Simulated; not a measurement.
An input (PBEsol-D3(BJ), no spin-orbit coupling):

Input:
```yaml
crystal:
  lattice:
    - [3.2744964412, 0, 0]
    - [-1.6372482206, 2.8357971027, 0]
    - [0, 0, 7.320418257]
  atoms:
    - { symbol: Ti, position: [0, 0, 0] }
    - { symbol: Pb, position: [0.3333333333, 0.6666666667, 0.3102304614] }
    - { symbol: Pb, position: [0.6666666667, 0.3333333333, 0.6897695386] }
basis: { ecutwfc: 420, ecutrho_ratio: 4, xc_grid: 2, fft_grid_basis: typed }
kpoints: { mp_grid: { grid: [16, 16, 7] } }
hamiltonian:
  xc: pbesol
  dispersion: d3bj
  pseudopotentials: { kind: paw }
scf: { occupations: { method: fermi_dirac, width: 0.05 }, convergence: { dr2_threshold: 0.0000000003 } }
output: { forces: true, stress: true }
checkpoint: { write: state.ck, write_every: 1000 }
```

Which symmetry and how many k-points will the program report, and about how many plane waves at Γ?

Space group P-3m1 (ITA 164) with 12 operations, k-points 183 of 1792, and 1357 plane waves at Γ.

Whether these cells are dynamically stable was not tested. The final runs are not spin-polarised. The cell was made from TiS2 by this change: S → Pb; the result is a hypothetical phase, not in the database extracts checked. TiPb2 changed shape or symmetry markedly on relaxing and may have left the parent's structure type. TiPb2 has a high density of states at the Fermi level and may be magnetic at this level.
